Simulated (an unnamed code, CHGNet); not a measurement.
Voigt–Reuss–Hill shear modulus (GPa) of solids drawn from the class of intermetallic compounds, at two levels: the machine-learned potential CHGNet-r²SCAN (trained on r²SCAN data), and PBE in the unnamed code (PAW).

| solid | CHGNet-r²SCAN | PBE |
|---|---|---|
| L1₀ (CuAu-type) TiAl | 9.21 | 69.4 |
| L1₀ (CuAu-type) CuAu | 8.90 | 28.8 |
| L1₂ (Cu3Au-type) Ni3Al | 26.8 | ? |
| L1₂ (Cu3Au-type) Al3Sc | 9.15 | 70.3 |
| L1₂ (Cu3Au-type) Ni3Fe | 35.9 | 95.8 |
| CsCl-type RuAl | 25.4 | 107 |
| fluorite PtAl2 | 5.41 | 38.9 |

Problem. Estimate the withheld PBE value from the other rows.

Solution. One way: carry over the typical ratio. The ratios PBE / CHGNet-r²SCAN of the other rows, in order: 2.669, 3.236, 4.213, 7.190, 7.535, 7.683; median 5.7015. L1₂ (Cu3Au-type) Ni3Al: 26.8 × 5.7015 = 153 GPa; the run gives 88.3 GPa. The ratios spread from 2.669 to 7.683, so such an estimate is rough.

Over all 7 rows PBE is the larger in 7.

The unnamed code's runs of these crystals have no spin polarisation, but for L1₂ (Cu3Au-type) Ni3Al, L1₂ (Cu3Au-type) Ni3Fe.

Density-functional runs with spin start from parallel moments for L1₂ (Cu3Au-type) Ni3Al, parallel moments for L1₂ (Cu3Au-type) Ni3Fe.

Spin–orbit coupling is left out, also for the solids with elements from indium on (L1₀ (CuAu-type) CuAu, fluorite PtAl2); its size isn't shown.

Each level is taken at its own relaxed cell. The unnamed code's density-functional and Hartree–Fock values are scalar-relativistic unless marked +SOC, with PAW data made under PBE.

The unnamed code is a first-principles code.
